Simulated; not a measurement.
A stack in vacuum: 2 layers of TiSe2, started at antiparallel, shifted by (1/3,2/3) (TiSe2 octahedral (1T); facing atoms over hollows or bridges).

Computed with PBE+D3(BJ) (plane waves to 420 eV, PAW). Scalar-relativistic, without spin–orbit coupling; the runs are not spin-polarised. Its k-point mesh 15×15×1, Fermi–Dirac width 0.05 eV. A dipole correction is on.

Problem. Predict its spacing and binding.

Solution. 
- gap between facing atomic planes: 2.95 Å
- step of the vacuum level across the stack (top less bottom): -0.04 eV
- interaction energy of the frozen layers: -30.7 meV/Å²
- interaction energy without the D3 term at this geometry: +4.3 meV/Å²
- work functions of the lower and upper faces: 5.34 and 5.30 eV
